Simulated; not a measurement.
A computed series for InAs: alloy series

Consider InAs in the zinc blende structure (space group F-43m, No. 216; a = 6.109 Å).

The other end (x = 1) is GaAs in the zinc blende structure (space group F-43m, No. 216): 22.75 Å³/atom, gap 0.96 eV.

Ga replaces a fraction x of In; each row is one arrangement (x, atoms in the cell, starting space group or random), fully relaxed.

Calculations: r2SCAN, no SOC.

Notes on the quantities. bowing parameter b of this ordering: Eg = [1−x] Eg[0] + x Eg[1] − b x [1−x].

```csv
change,bowing parameter b of this ordering,volume per atom
base,–,28.50 Å³
"x(Ga) = 0.25, 8 atoms, Cm",1.0 eV,27.00 Å³
"x(Ga) = 0.25, 8 atoms, P-4m2",0.8 eV,27.00 Å³
"x(Ga) = 0.5, 8 atoms, Cm",0.7 eV,25.49 Å³
```

Each cell is one ordered arrangement of few atoms, which overstates ordering effects compared with a random alloy. Stability against distortions was not tested.
